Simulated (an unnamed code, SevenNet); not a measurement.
**TaSi₂ (P6₄22, No. 181; for PBE its mirror image, P6₂22, No. 180, with the same lattice parameters by symmetry): properties by level of theory**

```
level (code)           lattice parameter a (Å)  lattice parameter c (Å)
---------------------  -----------------------  -----------------------
SevenNet-0 (SevenNet)               (withheld)                    6.598
PBE (unnamed code)                        (withheld)                    6.598
r²SCAN-D4 (unnamed code)                  (withheld)                    6.544
```

Q: Complete the blanks.

A: 
- SevenNet-0 (SevenNet), lattice parameter a (Å): 4.809
- PBE (unnamed code), lattice parameter a (Å): 4.805
- r²SCAN-D4 (unnamed code), lattice parameter a (Å): 4.766

The unnamed code's density-functional and Hartree–Fock values are scalar-relativistic unless marked +SOC, with PAW data made under PBE.
